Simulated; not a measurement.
## Carrier properties of C3N4 (P-6m2)

Input:

```
CELL_PARAMETERS angstrom
      7.09008     0.00000     0.00000
     -3.54504     6.14019     0.00000
      0.00000     0.00000     3.58145
ATOMIC_POSITIONS crystal
  C  0.78576 0.21424 0.00000
  C  0.42848 0.21424 0.00000
  C  0.78576 0.57152 0.00000
  C  0.77348 0.88674 0.00000
  C  0.11326 0.22652 0.00000
  C  0.11326 0.88674 0.00000
  N  0.66667 0.33333 0.00000
  N  0.66936 0.99823 0.00000
  N  0.32887 0.33064 0.00000
  N  0.00177 0.67113 0.00000
  N  0.00177 0.33064 0.00000
  N  0.66936 0.67113 0.00000
  N  0.32887 0.99823 0.00000
  N  0.00000 0.00000 0.00000
```

The numbers are results of r2SCAN, rigid bands (plane waves, PAW, scalar-relativistic), not measurements. Condition of this run: functional r2SCAN on the same cell. Geometry: cell and atoms relaxed with PBEsol+d3bj.

```yaml
band_gap: 1.18 eV
electron conductivity mass (300 K, dilute): 1.14 (x), 1.14 (y), 1.79 (z) mₑ
hole conductivity mass (300 K, dilute): 4.0 (x), 4.0 (y), 32 (z) mₑ
effective density of states N_c (300 K): 1.2e20 cm⁻³
effective density of states N_v (300 K): 8.8e20 cm⁻³
density_of_states_mass_electrons: 2.8 mₑ
density_of_states_mass_holes: 10.7 mₑ
Seebeck coefficient, n-type 1e19 cm⁻³, 300 K: -438 μV/K
best n-type power factor at 300 K for τ = 10 fs (best axis; densities from 1e16 to 1e21 cm⁻³ tried, whether or not they can be reached): 17.1 μW/(cm·K²) at 3e20 cm⁻³
Seebeck coefficient, p-type 1e19 cm⁻³, 300 K: 604 μV/K
```

Rigid bands; masses and Seebeck coefficients take one relaxation time τ for all states and one kind of carrier; polarons and phonon drag are left out. Spin-orbit coupling is left out. Geometry: cell and atoms relaxed with PBEsol+D3(BJ).

Computed structure with no diffraction record at hand here (it may be known, metastable or hypothetical): C3N4 (P-6m2). Its heptazine layers lie directly above one another and are held flat by the mirror plane; free layers of this kind tend to buckle, which changes the gap and the masses. PBEsol with a dispersion correction tends to overbind, so the cell can be several per cent short, in bad cases over ten, which usually narrows a gap: C3N4 (P-6m2).
